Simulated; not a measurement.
Ca(OH)2: pressure series

Take Ca(OH)2 (space group P-3m1, No. 164; a = 3.623 Å, c = 5.001 Å; layered) as the base.

Cell and atoms are relaxed at each pressure.

All numbers come from PBE, spin-orbit coupling left out.

```tsv
variant	band gap	c/a ratio	volume per atom
base	4.09 eV	1.380	11.37 Å³
pressure −1 GPa	3.82 eV	1.462	12.34 Å³
pressure 1.8 GPa	4.31 eV	1.340	10.70 Å³
pressure 4.2 GPa	4.51 eV	1.313	10.15 Å³
pressure 9 GPa	4.82 eV	1.287	9.43 Å³
pressure 18 GPa	5.26 eV	1.264	8.60 Å³
pressure 30 GPa	5.18 eV	1.250	7.90 Å³
pressure 45 GPa	4.84 eV	1.240	7.31 Å³
pressure 60 GPa	4.53 eV	1.231	6.88 Å³
```

Load acts through the strain it causes; cell and atoms are relaxed under it. Stability against distortions was not tested. No other phases were tried under pressure. No dispersion term is included, though the crystal is made of layers, chains or molecules, so its spacings can come out too wide.
